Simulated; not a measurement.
## A computed series for WS2: response to strain

Consider WS2 (space group P6_3/mmc, No. 194; a = 3.1541 Å, c = 12.1408 Å; layered, stacked along the Cartesian z axis). Axes: x lies along a and z along c of the hexagonal cell.

Strains are applied to the cell and any free atomic positions relax; under biaxial strain the out-of-plane vector relaxes too.

Level of theory: DFT with PBE-D3(BJ), PAW potentials and a 420 eV plane-wave cutoff, without spin-orbit coupling.

```json
[
 {"variant": "base", "band gap": "0.88 eV", "electron mass": "–", "ratio −ε⊥/ε∥": "–"},
 {"variant": "biaxial strain −3.00 %, plane normal [001], relaxed out of plane", "band gap": "0.95 eV", "electron mass": "0.37 mₑ out of plane, 0.44 mₑ in plane (off the special points)", "ratio −ε⊥/ε∥": "0.33"},
 {"variant": "biaxial strain −2.40 %, plane normal [001], relaxed out of plane", "band gap": "0.94 eV", "electron mass": "0.38 mₑ out of plane, 0.45 mₑ in plane (off the special points)", "ratio −ε⊥/ε∥": "0.33"},
 {"variant": "biaxial strain −1.80 %, plane normal [001], relaxed out of plane", "band gap": "…", "electron mass": "0.39 mₑ out of plane, 0.50 mₑ in plane (off the special points)", "ratio −ε⊥/ε∥": "0.32"},
 {"variant": "biaxial strain −1.20 %, plane normal [001], relaxed out of plane", "band gap": "…", "electron mass": "0.41 mₑ out of plane, 0.51 mₑ in plane (off the special points)", "ratio −ε⊥/ε∥": "…"},
 {"variant": "biaxial strain −0.60 %, plane normal [001], relaxed out of plane", "band gap": "0.90 eV", "electron mass": "0.43 mₑ out of plane, 0.52 mₑ in plane (off the special points)", "ratio −ε⊥/ε∥": "–"}
]
```

Problem. Fill in the withheld entries from the trend.

Solution. 
- biaxial strain −1.80 %, plane normal [001], relaxed out of plane, band gap: 0.92 eV
- biaxial strain −1.20 %, plane normal [001], relaxed out of plane, band gap: 0.91 eV
- biaxial strain −1.20 %, plane normal [001], relaxed out of plane, ratio −ε⊥/ε∥: 0.31

Spin-orbit coupling, missing from the scalar runs, can matter with W. Masses come from band curvatures over ±0.01 Å⁻¹ around the lowest sampled k-point, which need not be the exact band minimum. The jump of the in-plane mass between −1.80 % and −2.40 % may therefore come from the sampling and shouldn't be read as an effect of strain. Whether these cells are dynamically stable was not tested.
